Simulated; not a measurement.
Consider the surface energy of the Pt(111) slab, the mean of its two faces. Reaction: 9 Pt (fcc) → cell A.

A: a slab of Pt (fcc, Fm-3m) cut along (111), 9 atoms, hexagonal cell of 2.81 Å (6.8 Å²), symmetry P-3m1 within 0.02 Å, 18.3 Å thick under 16 Å of vacuum, in-plane vectors held at the crystal's; planes from bottom to top: Pt × 9; all atoms within 0.5 Å of the crystal's sites, in a cell too small to show a reconstruction; spin state with PBE: run without spin.

Method: PAW, neutral cells at 0 K with nuclei at rest, on structures from PBE. The program runs with its PAW set soft_1. Other levels take these structures. The lattices are those relaxed with PBE, so at other levels the solids can be strained, which adds to the spread. A dispersion term (D3(BJ), or D4 for r2SCAN) was computed beside these levels and is taken off wherever the name lacks it. The runs are scalar-relativistic, without spin-orbit coupling.

Measured surface energy, not of this face alone: 2.49 J/m² (liquid surface tension extrapolated to 0 K by a phenomenological method; average over faces; as tabulated in Patra and co-workers, 2017, arXiv:1702.08515). It is no value for one ideal face, so it sets the scale and ranks no level.

Problem. What do the levels (PBE, LDA, PBEsol, RPBE, r2SCAN) give beside the measured value?

Solution. 
```json
[
 {"Functional": "PBE", "computed (J/m²)": "1.50", "computed less measured": "-0.99"},
 {"Functional": "LDA", "computed (J/m²)": "2.12", "computed less measured": "-0.37"},
 {"Functional": "PBEsol", "computed (J/m²)": "1.93", "computed less measured": "-0.56"},
 {"Functional": "RPBE", "computed (J/m²)": "1.25", "computed less measured": "-1.24"},
 {"Functional": "r2SCAN", "computed (J/m²)": "1.74", "computed less measured": "-0.75"}
]
```

The levels shown span 0.87 J/m², from RPBE (1.25) to LDA (2.12).
